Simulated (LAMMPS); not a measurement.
Simulation of Al (fcc) with 90 % of Al sites Cu, 864 atoms, bulk, with Monte Carlo swaps of unlike atoms between MD steps at 920 K (17 attempts an atom).

Method: classical MD, pair style eam/alloy, file AlCu.eam.alloy; code LAMMPS.

The volume per atom is 12.893 ± 0.007 Å³ and the warren-Cowley parameter Al-Al, first shell (negative: neighbours more often than at random; error set to 0.002 at least) is 0.51 ± 0.02. The warren-Cowley parameter Al-Cu, first shell (negative: neighbours more often than at random; error set to 0.002 at least) is -0.056 ± 0.002. The warren-Cowley parameter Cu-Cu, first shell (negative: neighbours more often than at random; error set to 0.002 at least) is 0.006 ± 0.002, the energy change from the random arrangement comes out as -3 meV/atom and the cost is around 2.0 core-minutes (rough).

Potential: file AlCu.eam.alloy of the LAMMPS distribution; its header cites Cai and Ye, Phys Rev B, 54, 8398-8410 (1996).

Errors shown are sampling errors alone.
